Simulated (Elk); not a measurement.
**Convergence study of shifted k-point meshes for V (Im-3m, 1 atom in the cell)**

```xyz
1
Lattice="-1.5074 1.5074 1.5074 1.5074 -1.5074 1.5074 1.5074 1.5074 -1.5074" Properties=species:S:1:pos:R:3 pbc="T T T"
V      0.0000     0.0000     0.0000
```

Level of theory: PBE, all-electron FP-LAPW, Elk's shipped species files, APW+lo basis with extra local orbitals in Elk.

Base settings: xctype = 20; rgkmax = 8; swidth = 0.00367493 Ha; ngridk = 9 9 9; gmaxvr = 16 1/bohr; nxlo = 2; lorbcnd = true; rmtscf = 0.97; lmaxi = 3; maxscl = 100.

In this ladder: vkloff = 0.5 0.5 0.5.

Only quantities that move along the ladder and can be compared are tabulated.

The starting cell has typed, rounded lattice constants, without a prior relaxation at this level. Its lattice was rescaled by up to half a per cent. Spin polarisation is off. Values depend on the basis (sphere radii, cutoffs, local orbitals), which need not be converged.

Steps (ngridk): 3 3 3; 5 5 5; 7 7 7; 9 9 9; 11 11 11; 13 13 13; 16 16 16; 20 20 20; 24 24 24; 33 33 33.

Q: What is the coarsest ngridk that holds the free energy within 5 meV/atom of the last step, with all finer ones?

A: 7 7 7; the step before is off by 15 meV/atom.

| ngridk | free energy less the last step's (meV/atom) |
|---|---|
| 3 3 3 | 140.31 |
| 5 5 5 | 14.91 |
| 7 7 7 | -1.34 |
| 9 9 9 | 4.01 |
| 11 11 11 | -2.04 |
| 13 13 13 | 0.65 |
| 16 16 16 | -0.73 |
| 20 20 20 | 0.17 |
| 24 24 24 | 0.06 |
| 33 33 33 | 0.00 |
